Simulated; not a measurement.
Base system: AlSb in the zinc blende structure (space group F-43m, No. 216; a = 6.177 Å). Axes: x, y, z lie along the cube axes.

The values are results of r2SCAN, spin-orbit coupling left out, not measurements.

A first run, uniaxial strain ε_xx = +0.85 %, gives secant values C11 ≈ 85 GPa and C12 ≈ 39 GPa from its stress. A second run applies isotropic strain −1.22 %.

Task: What does linear elasticity predict for the bulk modulus −ΔP/(ΔV/V₀) in the second run, and what does the run give?

Result: Linear elasticity: (C11 + 2 C12)/3 = 54 GPa. The run gives 61 GPa; any difference comes from nonlinear terms at these strains and numerical noise.

No phonon test of stability was made.
